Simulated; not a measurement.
## Formation energies carbides, borides, silicides and germanides: r2SCAN from PBE

Each is the energy of the compound less that of its elements in their usual solids (graphite, black P, α-B, solid Br, I and Hg) or diatomic gases, per atom. Values in eV/atom. Rows that turn metallic or change their spin order or moment between the two levels are left out.

Computed with an electronic-structure code (plane waves, PAW), the program's default PAW set, cutoff 420 eV, 500 eV for r2SCAN. The structures are at rest with PBE+D3(BJ); other levels are single points on them. Neutral cells; Fermi-Dirac smearing of at most 0.10 eV in the solids, energies taken to zero width. The lattices are those relaxed with PBE+D3(BJ), so at other levels the solids can be strained, which adds to the spread. A dispersion term (D3(BJ), or D4 for r2SCAN) was computed beside these levels and is taken off wherever the name lacks it. No zero-point or thermal terms. The runs are scalar-relativistic, without spin-orbit coupling. † marks rows with a model cell or a structure that isn't matched here to a measured phase.
- A relaxation starts from a structure prepared with the learned potential CHGNet (row 1; row 8).
- A relaxation runs on a coarser mesh than the energies (row 1; row 2; row 8).

```
system               spin state with PBE    PBE  r2SCAN
-------------------  -------------------  -----  ------
1. Ca4C23 (Pm-3n) †  solids without spin   0.79    0.78
2. KC16 (Amm2) †     solids without spin  -0.02   -0.03
3. SnC8 (P6/mmm) †   solids without spin   0.27    0.30
4. TiC2 (P6/mmm) †   solids without spin   0.55       …
5. MgC6 (R-3m) †     solids without spin   0.25    0.24
6. LiC12 (Cmmm) †    solids without spin   0.01    0.00
7. NaC8 (P6/mmm) †   solids without spin   0.01    0.00
8. Mg4C23 (Pm-3n) †  solids without spin   0.92    0.95
```

**Question.** Use a least-squares line through the complete rows, the r2SCAN value on the PBE value, to estimate the missing value.

**Answer.** With x = the PBE value and y = the r2SCAN value, the seven complete rows give Σx = 2.23, Σy = 2.24, Σx² = 1.6065, Σxy = 1.6318. The slope is b = (nΣxy − ΣxΣy)/(nΣx² − (Σx)²) = 1.025 and the intercept a = (Σy − bΣx)/n = -0.007 eV/atom. The fitted rows themselves scatter about the line by 0.02 eV/atom (root mean square; median size 0.01), most for row 3 (0.03). For row 4, x = 0.55 gives y = -0.007 + (1.025) × (0.55) = 0.56 eV/atom. The run itself gives 0.52 eV/atom, so the line misses by 0.04 eV/atom.

The program is a quantum-chemistry and plane-wave code.
